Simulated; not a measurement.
BAs, response to strain

The reference is BAs in the zinc blende structure (space group F-43m, No. 216).

```
BAs
1.0
    0.00000     2.38395     2.38395
    2.38395     0.00000     2.38395
    2.38395     2.38395     0.00000
B As
1 1
Direct
  0.00000   0.00000   0.00000
  0.25000   0.25000   0.25000
```

Cartesian axes are those of the cell as printed.

Strains are applied to the cell and any free atomic positions relax.

All numbers come from PBEsol (PAW; 420 eV plane waves; no spin-orbit coupling).

Notes on the quantities. energy relative to the base: free energy F; pressure: mean of the normal stresses, compression positive.

```csv
change,energy relative to the base,smallest direct gap,band gap,pressure
base,0 meV/atom,3.25 eV,1.08 eV,0.00 GPa
uniaxial strain ε_zz = −2.50 %,+7.5 meV/atom,3.02 eV,0.67 eV,3.73 GPa
uniaxial strain ε_zz = −1.50 %,+2.7 meV/atom,3.11 eV,0.84 eV,2.18 GPa
uniaxial strain ε_zz = −1.00 %,+1.2 meV/atom,3.16 eV,0.92 eV,1.44 GPa
uniaxial strain ε_zz = −0.50 %,+0.3 meV/atom,3.20 eV,1.00 eV,0.71 GPa
uniaxial strain ε_zz = +0.50 %,+0.3 meV/atom,3.22 eV,1.05 eV,-0.69 GPa
uniaxial strain ε_zz = +1.00 %,+1.2 meV/atom,3.19 eV,1.02 eV,-1.37 GPa
uniaxial strain ε_zz = +1.50 %,+2.6 meV/atom,3.15 eV,0.99 eV,-2.03 GPa
uniaxial strain ε_zz = +2.00 %,___,3.12 eV,0.95 eV,-2.67 GPa
uniaxial strain ε_zz = +2.50 %,+7.2 meV/atom,3.09 eV,0.92 eV,___
```

Question: Fill in the withheld entries from the trend.

Answer: 
- uniaxial strain ε_zz = +2.00 %, energy relative to the base: +4.6 meV/atom
- uniaxial strain ε_zz = +2.50 %, pressure: -3.30 GPa

No phonon test of stability was made.
